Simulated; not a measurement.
Base system: GaAs in the zinc blende structure (space group F-43m, No. 216; a = 5.667 Å).

Levels (PAW): r2SCAN (500 eV, without spin-orbit coupling); HSE06 (420 eV, no SOC).

Its gap is 0.96 eV with r2SCAN and 1.36 eV with HSE06.

Modification: a fraction x = 0.25 of the Ga sites is given to Al, ordered in a cell of 8 atoms (starting symmetry Pmm2) and fully relaxed.

With r2SCAN the gap becomes 1.31 eV.

Task: If the HSE06 correction stayed the same, what would the HSE06 gap be, and what does the HSE06 run give?

Result: A rigid correction of +0.40 eV gives 1.71 eV. The HSE06 run gives 1.68 eV, so the two effects roughly add.

Single points use the geometry relaxed with r2SCAN. Each cell is one ordered arrangement of few atoms, which overstates ordering effects compared with a random alloy. Whether these cells are dynamically stable was not tested.
